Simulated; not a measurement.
## Worked example: self-consistent single point of As2Pt (Pa-3, 12 atoms in the cell) in the unnamed code

Method of the run: PBEsol, PAW files made with PBE (plane waves; the unnamed code).

Input:

Unnamed-code input:
```yaml
crystal:
  lattice:
    - [6.06062300, 0.00000000, 0.00000000]
    - [0.00000000, 6.06062300, 0.00000000]
    - [0.00000000, 0.00000000, 6.06062300]
  atoms:
    - { symbol: As, position: [0.38409000, 0.38409000, 0.38409000] }
    - { symbol: As, position: [0.61591000, 0.61591000, 0.61591000] }
    - { symbol: As, position: [0.11591000, 0.61591000, 0.88409000] }
    - { symbol: As, position: [0.88409000, 0.38409000, 0.11591000] }
    - { symbol: As, position: [0.88409000, 0.11591000, 0.61591000] }
    - { symbol: As, position: [0.11591000, 0.88409000, 0.38409000] }
    - { symbol: As, position: [0.61591000, 0.88409000, 0.11591000] }
    - { symbol: As, position: [0.38409000, 0.11591000, 0.88409000] }
    - { symbol: Pt, position: [0.00000000, 0.00000000, 0.00000000] }
    - { symbol: Pt, position: [0.50000000, 0.00000000, 0.50000000] }
    - { symbol: Pt, position: [0.50000000, 0.50000000, 0.00000000] }
    - { symbol: Pt, position: [0.00000000, 0.50000000, 0.50000000] }
basis:
  ecutwfc: 30.9 Ry
kpoints:
  mp_grid:
    grid: [3, 3, 3]
    shift: [0.5, 0.5, 0.5]
hamiltonian:
  xc: pbesol
  pseudopotentials:
    paw: { folder: ./paw }
    kind: paw
scf:
  occupations:
    method: cold
    width: 0.0073 Ry
output:
  forces: true
  eigenvalues: true
  stress: true
```

The program printed (abridged):

```
WARN dft: RAYON_NUM_THREADS=1 ignored (pool sized by the plan → 1); use --threads N
Pseudopotentials: kind: paw
Pseudopotential: As, paw, valence charge 15
Pseudopotential: Pt, paw, valence charge 18
Crystal: 12 atoms, lattice volume = 222.614 Å³
Basis set: ecut = 420.4159175005146 eV, 4385 PW (Γ), exchange–correlation on 90×90×90 points (8 copies of the dense FFT grid, shifted against one another)
Bands: 116, of which v1, the nominal top of the filled ones, is band 96 counted from 1 (95 counted from 0)
Symmetry: 24 space group operations
Space group: Pa-3 (ITA 205), of the structure as read, at distance tolerance 6.1e-5 Å
k-points: 4 of 27
PAW frozen core: As, regenerated for the run's functional, and the local potential with it
PAW frozen core: Pt, regenerated for the run's functional, and the local potential with it
Initial density: superposition of atomic densities (chi_scale 0.1, normalization cell, long waves kept (reshape's long-wave potential 0.00 eV rms))
Initial wavefunctions: pseudopotential atomic-orbital guess
Eigensolver: davidson
Functional: x = pbesol(κ = 0.804, μ = 0.12345679012345678), c = pbesol(β = 0.046)
SCF iter   1: F=—  HF=-88057.146786 eV  |F-HF|=—  |Δ(HF+E_count)|=         —  Δρ=9.50e-2  dr2=2.53e1  ethr=3.10e-3  ⟨swp⟩=5.8  Hψ=1547  notcnv=0
all-band conjugate gradients solve this SCF's bands
preconditioner: auto → Resta (q_TF=auto, 2.662 Å⁻¹)
SCF iter   2: F=—  HF=-88053.224907 eV  |F-HF|=—  |Δ(HF+E_count)|=    3.92e0  S|Δr|=    0.00e0  Δρ=4.38e-2  dr2=5.25e0  ethr=3.10e-3  ⟨swp⟩=2.0  Hψ=660  notcnv=0  defer=60
SCF iter   3: F=—  HF=-88052.275330 eV  |F-HF|=—  |Δ(HF+E_count)|=   9.50e-1  S|Δr|=   4.83e-5  Δρ=6.54e-3  dr2=7.44e-2  ethr=2.74e-3  ⟨swp⟩=2.0  Hψ=552  notcnv=0  defer=60
SCF iter   4: F=—  HF=-88052.264498 eV  |F-HF|=—  |Δ(HF+E_count)|=   1.08e-2  S|Δr|=   2.90e-5  Δρ=8.87e-4  dr2=1.48e-3  ethr=3.87e-5  ⟨swp⟩=3.2  Hψ=942  notcnv=0  defer=52
SCF iter   5: F=—  HF=-88052.262726 eV  |F-HF|=—  |Δ(HF+E_count)|=   1.77e-3  S|Δr|=   9.22e-6  Δρ=4.55e-4  dr2=4.94e-4  ethr=7.71e-7  ⟨swp⟩=2.0  Hψ=732  notcnv=0  defer=52
SCF iter   6: F=—  HF=-88052.262684 eV  |F-HF|=—  |Δ(HF+E_count)|=   4.15e-5  S|Δr|=   7.54e-7  Δρ=1.45e-4  dr2=5.24e-5  ethr=2.57e-7  ⟨swp⟩=2.0  Hψ=732  notcnv=0  defer=52
SCF iter   7: F=—  HF=-88052.262600 eV  |F-HF|=—  |Δ(HF+E_count)|=   8.47e-5  S|Δr|=   1.48e-6  Δρ=2.76e-5  dr2=1.86e-6  ethr=2.73e-8  ⟨swp⟩=2.0  Hψ=636  notcnv=0  defer=52
SCF iter   8: F=-88052.262601 eV  HF=-88052.262601 eV  |F-HF|=2.04e-9  |Δ(HF+E_count)|=   6.43e-7  S|Δr|=   1.19e-7  Δρ=4.71e-6  dr2=5.12e-8  ethr=5.21e-11  ⟨swp⟩=9.2  Hψ=2286  notcnv=0
Mixer restart at iter 8: flushing history
SCF iter   9: F=—  HF=-88052.262642 eV  |F-HF|=—  |Δ(HF+E_count)|=         —  Δρ=8.54e-7  dr2=1.49e-9  ethr=2.67e-11  ⟨swp⟩=2.0  Hψ=540  notcnv=0
SCF iter  10: F=-88052.262642 eV  HF=-88052.262642 eV  |F-HF|=8.73e-11  |Δ(HF+E_count)|=  1.60e-10  S|Δr|=  9.26e-11  Δρ=3.07e-7  dr2=2.63e-10  ethr=1.00e-12  ⟨swp⟩=3.0  Hψ=1124  notcnv=0
SCF 1 converged in 10 iterations: F = -88052.262642 eV  dr2 = 2.63e-10
SCF converged after 10 iterations
Stability not checked (fill_not_monotonic)
Free energy (F): -88052.262642 eV
F+E_penalty+E_count: -88052.262643 eV  (lagrangian_ev)
Harris-Foulkes:  -88052.262642 eV  (|F-HF|=8.73e-11)
Internal energy: -88052.262642 eV  (E = F + TS)
E sigma→0 (E₀):  -88052.262642 eV
Fermi energy:    13.600708 eV
Smearing:        width narrowed from 0.0993 eV (input) to 0.0855 eV after iteration 8, whose occupations did not sum to the number of electrons (Fermi level in …
Step filling:    the computed levels leave a gap of 0.6914 eV = 8.1 smearing widths
--- Per-component energies (eV) ---
  E_band       = -2690.303906
  E_kinetic    = 3157.929241
  E_local      = -21879.927844  (includes V_loc(G=0)·N_el)
  E_nonlocal   = -2306.123717
  E_hartree    = 11104.552902
  E_xc         = -1484.676630
  E_vxc        = -1674.897869  (∫ρ·V_xc dr)
  E_paw        = -53157.651350  (= ΣΔE_a)
  E_vpaw       = -2196.393267  (= ΣTr[D̂ρ^β])
  E_aug_tail   = 0.004437  (compensation charges beyond the density's cutoff)
  E_ewald      = -23495.249249
  E_core_change = 8.879567  (= ΣΔE_core)
  E_smearing   = 0.000000  (= −TS)
  E_closure    = 0.000000  (closes the sum)
  E_count      = -0.000001  (occupations off the electron count; not in F)
  Σ components = -88052.262642   (vs F -88052.262642, Δ=0.00e0)
--- Forces (eV/Å), atoms counted from 1 ---
  atom   1  As    -0.12375185    -0.12375185    -0.12375185
  atom   2  As     0.12375185     0.12375185     0.12375185
  atom   3  As     0.12375185     0.12375185    -0.12375185
  atom   4  As    -0.12375185    -0.12375185     0.12375185
  atom   5  As    -0.12375185     0.12375185     0.12375185
  atom   6  As     0.12375185    -0.12375185    -0.12375185
  atom   7  As     0.12375185    -0.12375185     0.12375185
  atom   8  As    -0.12375185     0.12375185    -0.12375185
  atom   9  Pt     0.00000000    -0.00000000     0.00000000
  atom  10  Pt     0.00000000    -0.00000000     0.00000000
  atom  11  Pt     0.00000000    -0.00000000     0.00000000
  atom  12  Pt     0.00000000    -0.00000000     0.00000000
  max |Σ_I F_I| component: 5.55e-17 eV/Å
--- Stress (GPa, compression-positive) ---
       -5.699020      -0.000000       0.000000
       -0.000000      -5.699020       0.000000
        0.000000       0.000000      -5.699020
  P = ⅓ Tr σ = -5.6990 GPa (-56.990 kbar)
  The stress holds the Pulay correction. Without it, at fixed plane waves, as pw.x and ABINIT print it: P = -5.7500 GPa
--- Band table (eV) ---
  k-point 0: bands = ["-85.3426", "-85.3426", "-85.3426", "-85.3426", "-39.4741", "-39.4739", "-39.4739", "-39.4734", "-39.4734", "-39.4733", "-39.4730", "-39.4730", "-39.3454", "-39.3453", "-39.3453", "-39.3453", "-22.0260", "-22.0260", "-22.0260", [...]
  k-point 1: bands = ["-85.3426", "-85.3426", "-85.3426", "-85.3426", "-39.4739", "-39.4739", "-39.4736", "-39.4736", "-39.4733", "-39.4733", "-39.4731", "-39.4731", "-39.3454", "-39.3454", "-39.3453", "-39.3453", "-22.0257", "-22.0257", "-22.0247", [...]
  k-point 2: bands = ["-85.3426", "-85.3426", "-85.3426", "-85.3426", "-39.4739", "-39.4739", "-39.4739", "-39.4739", "-39.4731", "-39.4731", "-39.4731", "-39.4731", "-39.3454", "-39.3454", "-39.3454", "-39.3454", "-22.0249", "-22.0249", "-22.0249", [...]
  k-point 3: bands = ["-85.3426", "-85.3426", "-85.3426", "-85.3426", "-39.4740", "-39.4740", "-39.4740", "-39.4740", "-39.4730", "-39.4730", "-39.4730", "-39.4730", "-39.3454", "-39.3454", "-39.3454", "-39.3454", "-22.0246", "-22.0246", "-22.0246", [...]
```

The run converged in 10 iterations.

The starting cell comes from a database of computed structures (which also holds hypothetical and non-ambient phases and stackings), without a prior relaxation at this level. Its lattice was rescaled by a random factor within 2.5 % of one. Spin-orbit coupling is off. With a pressure of about -6 GPa the cell is away from its equilibrium volume at this level. The unnamed code's pressure includes its estimate of the finite-basis (Pulay) stress. The shifted mesh does not hold Γ, so a gap read on it misses any band edge there.
